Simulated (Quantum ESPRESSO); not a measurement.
Quantum ESPRESSO 7.5, DFT, PBE, plane waves, SSSP 1.1.2 efficiency PBE: Al(111) slab of 5 layers, 1x1, atoms displaced (Al5), unrelaxed, 5 atoms. Basis and mesh were picked for this test and aren't claimed converged.

- cell = 2.86, 2.86, 18.35 Å; 90, 90, 60°
- distance to the nearest atom = 2.84 to 2.86 Å
- task = scf
- k mesh = 12×12×1
- ecutwfc = 45 Ry
- ecutrho = 360 Ry
- occupations = smearing
- smearing = mv
- degauss = 0.02 Ry
- conv_thr = 5e-09 Ry
- tprnfor = true
- tstress = false
- k-point pools (-nk) = 8
- diagonalization = david (default)
- k-points computed = 74
- bands = 12
- electrons = 15
- G-vectors of the density = 101537
- FFT grid = 36×36×216

Settings of this run: mixing_mode = local-TF, mixing_beta = 0.1, mixing_ndim = 8; 8 ranks.

```tsv
SCF iteration	band solver's avg # of iterations (first pass)	estimated scf accuracy (Ry)
1	3.5	0.33909237
2	1.4	0.31946116
3	1.7	0.02192696
4	6.0	0.01856678
5	1.0	0.01920451
6	1.6	0.00969351
7	1.1	0.00889168
8	1.4	0.00792368
9	2.4	0.01069792
10	1.1	0.00669474
11	1.2	0.00418002
12	1.2	0.00155938
13	4.7	0.00022527
14	6.7	0.00004428
15	3.3	0.00026583
16	2.1	0.00001911
17	1.3	0.00003102
18	1.0	0.00001873
19	1.0	0.00001420
20	1.0	0.00001545
21	1.0	0.00001829
22	1.1	0.00000342
23	2.0	0.00000054
24	2.2	0.00000023
25	2.2	0.00000001
26	4.5	6.0E-09
27	2.0	3.9E-09
```

It converged after 27 SCF iterations.

**Question.** Which change of one setting makes this cycle converge in far fewer steps?

**Answer.** This is not unique; one that fits is mixing_beta = 0.7 (11 SCF iterations) or mixing_beta = 0.4 (13 SCF iterations), all else kept. The other changes of this size gave: mixing_beta = 0.2 (17); mixing_mode = plain (21); mixing_mode = TF (24). The first change moves the result by: energy equal as printed, forces (largest component) 0.13 meV/Å. Counts are of single runs.
